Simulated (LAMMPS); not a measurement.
LAMMPS 22 Jul 2025, classical MD, ReaxFF (ffield.reax.ZnOH): ZnO, 2744 atoms.

```text
units real
atom_style charge
read_data unit.data
replicate 7 7 7
pair_style reaxff NULL
pair_coeff * * ffield.reax.ZnOH Zn O
fix q all qeq/reaxff 1 0.0 10.0 1e-06 reaxff
velocity all create 1600 4928 dist gaussian loop geom
fix 1 all nve
fix 2 all langevin 800 800 10 9876 zero yes
timestep 0.25
thermo 100
run 300
reset_timestep 0
write_restart start.rst
```

```text
read_restart start.rst
pair_style reaxff NULL
pair_coeff * * ffield.reax.ZnOH Zn O
fix q all qeq/reaxff 1 0.0 10.0 1e-06 reaxff
neighbor 2.0 bin
neigh_modify every 1 delay 0 check yes
fix 1 all nve
timestep 0.25
thermo_style custom step temp pe etotal press
thermo_modify format float %.10g
thermo 100
group probe id 1:48
dump probe probe custom 1000000 forces.txt id fx fy fz
dump_modify probe sort id format float %.8g
run 300
```

box: 22.8 × 39.4 × 36.4 Å.

start: generated wurtzite lattice, warmed in an untimed run.

Compared values: energy and forces of the first step, drift over the run.

It runs on a single node (Arm Neoverse V2, 96 cores on 1 socket, no SMT, 1 L3 cache group).

Times are wall-clock medians of two to five runs, from launch to exit, with nothing else on the machine. Unless noted, each process is bound to its own block of adjacent cores. The build: PyPI wheel: MPICH, OPENMP and OPT packages; another build can shift the numbers. Scratch files lie in a memory file system. A preparatory run goes ahead and isn't timed.

Started as
```bash
# ahead of the timed run: OMP_NUM_THREADS=1 mpirun -np 48 lmp -in in.warm -log none -nocite
OMP_NUM_THREADS=1 mpirun -np 32 lmp -in in.lmp -log log.lammps -nocite
```
(32 ranks, skin = 2 Å) it takes 6.6 s and 0 neighbour list builds.

Predict the time once the run is changed to skin = 4 Å.

About 8.6 s (2 runs within 1 %): 1.3× as long. List entries an atom go from 567 to 929, Neigh from 0 to 0 s and Pair from 5 to 6.8 s. Change in the result: energy equal as printed, forces on 48 atoms under 0.001 meV/Å, drift of the total energy under 0.001 meV an atom.
